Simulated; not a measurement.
Results of PBE0 (plane waves, PAW) for cubic perovskite KNiF3.

Settings: plane-wave cutoff 460 eV, 6×6×6 k mesh, Fermi–Dirac smearing 0.01 eV, spin-polarised with parallel moments, scalar-relativistic PAW data made under PBE.

Response to compression and expansion:

```tsv
V (Å³/atom)	P (GPa)	direct gap at Γ (eV)	smallest gap on the k mesh (eV)
12.467	4.89	7.389	5.975
12.795	2.33	7.357	6.017
13.123	0.11	7.328	6.052
13.313	-1.03	7.313	6.069
13.779	-3.48	7.278	6.104
```

The fundamental gap (6.05 eV at the equilibrium volume, on the SCF mesh) lies elsewhere than Γ–Γ.

Note: the parallel moments were assumed, whereas real KNiF3 is an antiferromagnet at low temperature; the cell was held cubic at every volume, and distortions were not tested.
